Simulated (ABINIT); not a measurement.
## Input and output of a self-consistent single point for Te2Ru (Pnnm, 6 atoms in the cell) (ABINIT)

Method: PBEsol, norm-conserving pseudopotentials (PseudoDojo nc-sr-04 PBEsol standard) (plane waves; ABINIT).

This input was run:

```
# Te2Ru, PseudoDojo nc-sr-04 PBEsol standard
pp_dirpath "./"
pseudos "Te.upf, Ru.upf"
acell 3*1.0
rprim
         9.9701421212    0.0000000000    0.0000000000
         0.0000000000   12.0397739523    0.0000000000
         0.0000000000    0.0000000000    7.5584018314
natom 6
ntypat 2
znucl 52 44
typat 1 1 1 1 2 2
xcart
         2.1915369397    4.4175134609    0.0000000000
         7.7786051815    7.6222604915    0.0000000000
         7.1766080003    1.6023735153    3.7792009157
         2.7935341209   10.4374004370    3.7792009157
         0.0000000000    0.0000000000    0.0000000000
         4.9850710606    6.0198869762    3.7792009157
ecut 42 Ha
occopt 3
tsmear 0.01 eV
nband 60
kptopt 1
ngkpt 3 3 4
nshiftk 1
shiftk 0 0 0
nstep 50
toldfe 1.0e-09
prtwf 0
prtden 0
```

The program printed (abridged):

```
 Symmetries : space group Pn n m (# 58); Bravais oP (primitive ortho.)

 -outvars: echo values of preprocessed input variables --------
            acell      1.0000000000E+00  1.0000000000E+00  1.0000000000E+00 Bohr
             ecut      4.20000000E+01 Hartree
              ixc     -116133
         kptrlatt        3    0    0      0    3    0      0    0    4
          kptrlen      2.99104264E+01
            natom           6
            nband          60
            ngfft          60      72      48
             nkpt          12
            nstep          50
             nsym           8
           ntypat           2
           occopt           3
            rprim      9.9701421212E+00  0.0000000000E+00  0.0000000000E+00
                       0.0000000000E+00  1.2039773952E+01  0.0000000000E+00
                       0.0000000000E+00  0.0000000000E+00  7.5584018314E+00
          spgroup          58
           toldfe      1.00000000E-09 Hartree
           tsmear      3.67493254E-04 Hartree
            typat      1  1  1  1  2  2
             xred      2.1981000000E-01  3.6691000000E-01 -1.3877787808E-17
                       7.8019000000E-01  6.3309000000E-01 -1.3877787808E-17
                       7.1981000000E-01  1.3309000000E-01  5.0000000000E-01
                       2.8019000000E-01  8.6691000000E-01  5.0000000000E-01
                       0.0000000000E+00  2.0763946118E-12 -1.3877787808E-17
                       5.0000000000E-01  5.0000000000E-01  5.0000000000E-01
            znucl       52.00000   44.00000

== DATASET  1 ==================================================================

 Real(R)+Recip(G) space primitive vectors, cartesian coordinates (Bohr,Bohr^-1):
 R(1)=  9.9701421  0.0000000  0.0000000  G(1)=  0.1002995  0.0000000  0.0000000
 R(2)=  0.0000000 12.0397740  0.0000000  G(2)=  0.0000000  0.0830580  0.0000000
 R(3)=  0.0000000  0.0000000  7.5584018  G(3)=  0.0000000  0.0000000  0.1323031
 Unit cell volume ucvol=  9.0729738E+02 bohr^3
 Angles (23,13,12)=  9.00000000E+01  9.00000000E+01  9.00000000E+01 degrees

 getcut: wavevector=  0.0000  0.0000  0.0000  ngfft=  60  72  48
         ecut(hartree)=     42.000   => boxcut(ratio)=   2.04986

12 -116133 3 -1 1294                          pspcod,pspxc,lmax,lloc,mmax
     nproj     3     2     2     2

12 -116133 2 -1 1584                          pspcod,pspxc,lmax,lloc,mmax
     nproj     2     2     2     0

   1.80406351E+04                                ecore*ucvol(ha*bohr**3)

_setup2: Arith. and geom. avg. npw (full set) are   11792.639   11792.625

--- !BeginCycle
solver: {iscf: 7, nstep: 50, nline: 4, wfoptalg: 0, }
tolerances: {toldfe: 1.00E-09, }
...

     iter   Etot(hartree)      deltaE(h)  residm     vres2
 ETOT  1  -619.72520958769    -6.197E+02 7.062E-01 5.957E+02
 ETOT  2  -619.04440722506     6.808E-01 2.528E-02 9.131E+03
 ETOT  3  -620.44786239621    -1.403E+00 8.684E-03 6.592E+02
 ETOT  4  -620.55466389438    -1.068E-01 1.297E-02 6.667E+00
 ETOT  5  -620.55565926356    -9.954E-04 7.992E-03 1.630E-01
 ETOT  6  -620.55567563125    -1.637E-05 1.360E-03 5.836E-02
 ETOT  7  -620.55568203454    -6.403E-06 6.855E-04 9.297E-03
 ETOT  8  -620.55568340623    -1.372E-06 6.250E-04 6.434E-04
 ETOT  9  -620.55568350601    -9.978E-08 2.778E-04 2.955E-05
 ETOT 10  -620.55568351033    -4.320E-09 2.691E-04 1.439E-07
 ETOT 11  -620.55568351036    -2.467E-11 1.765E-04 3.734E-09
 ETOT 12  -620.55568351036    -9.777E-12 1.602E-04 3.949E-10

 At SCF step   12, etot is converged :
  for the second time, diff in etot=  9.777E-12 < toldfe=  1.000E-09

 Cartesian components of stress tensor (hartree/bohr^3)
  sigma(1 1)= -1.22940964E-06  sigma(3 2)=  0.00000000E+00
  sigma(2 2)= -2.15446566E-05  sigma(3 1)=  0.00000000E+00
  sigma(3 3)= -2.07796634E-05  sigma(2 1)=  0.00000000E+00

 ----iterations are completed or convergence reached----

 reduced coordinates (array xred) for    6 atoms
       0.219810000004      0.366910000003     -0.000000000000
       0.780189999996      0.633090000001     -0.000000000000
       0.719810000004      0.133090000001      0.500000000000
       0.280189999996      0.866910000003      0.500000000000
       0.000000000000      0.000000000002     -0.000000000000
       0.500000000000      0.500000000002      0.500000000000
 cartesian forces (eV/Angstrom) at end:
    1      0.10779818674119    -0.03643907860015    -0.00000000000000
    2     -0.10779818674119     0.03643907860015    -0.00000000000000
    3      0.10779818674119     0.03643907860015    -0.00000000000000
    4     -0.10779818674119    -0.03643907860015    -0.00000000000000
    5      0.00000000000000     0.00000000000000    -0.00000000000000
    6      0.00000000000000     0.00000000000000    -0.00000000000000
 frms,max,avg= 5.3641310E-02 1.0779819E-01   0.000E+00  0.000E+00  0.000E+00 e/A
 length scales=  1.000000000000  1.000000000000  1.000000000000 bohr
              =  0.529177208590  0.529177208590  0.529177208590 angstroms
 Fermi (or HOMO) energy (hartree) =   0.34247   Average Vxc (hartree)=  -0.43405
 Eigenvalues (hartree) for nkpt=  12  k points:
 kpt#   1, nband= 60, wtk=  0.02778, kpt=  0.0000  0.0000  0.0000 (reduced coord)
  -2.32360   -2.32360   -1.22666   -1.22654   -1.22395   -1.22380   -1.22300   -1.22297
  -1.04605   -1.04590   -1.04380   -1.04359   -1.04313   -1.04300   -1.04281   -1.04271
  -1.04237   -1.04217   -1.04213   -1.04194   -1.04034   -1.04018   -1.04017   -1.03996
   [... 5 lines left out ...]
      occupation numbers for kpt#   1
   2.00000    2.00000    2.00000    2.00000    2.00000    2.00000    2.00000    2.00000
   2.00000    2.00000    2.00000    2.00000    2.00000    2.00000    2.00000    2.00000
   2.00000    2.00000    2.00000    2.00000    2.00000    2.00000    2.00000    2.00000
   [... 5 lines left out ...]
 prteigrs : prtvol=0 or 1, do not print more k-points.

--- !EnergyTerms
comment             : Components of total free energy in Hartree
kinetic             :  2.93731908116698E+02
hartree             :  1.37708636983812E+02
xc                  : -1.31486900836692E+02
Ewald energy        : -4.00077506777075E+02
psp_core            :  1.98839271853751E+01
local_psp           : -4.36640667080080E+02
non_local_psp       : -1.03675081102401E+02
internal            : -6.20555683510364E+02
'-kT*entropy'       : -4.00439968587173E-13
total_energy        : -6.20555683510365E+02
total_energy_eV     : -1.68861789105052E+04
band_energy         : -5.95890452297424E+01
...

-Cartesian components of stress tensor (GPa)         [Pressure=  4.2713E-01 GPa]
- sigma(1 1)= -3.61704744E-02  sigma(3 2)=  0.00000000E+00
- sigma(2 2)= -6.33865575E-01  sigma(3 1)=  0.00000000E+00
- sigma(3 3)= -6.11358702E-01  sigma(2 1)=  0.00000000E+00

 Calculation completed.
```

The run converged in 12 iterations.

The starting cell comes from a database of computed structures (which also holds hypothetical and non-ambient phases and stackings), without a prior relaxation at this level. Its lattice was rescaled by a random factor within 2.5 % of one.

Cost on one core of a shared machine: roughly 20 min.
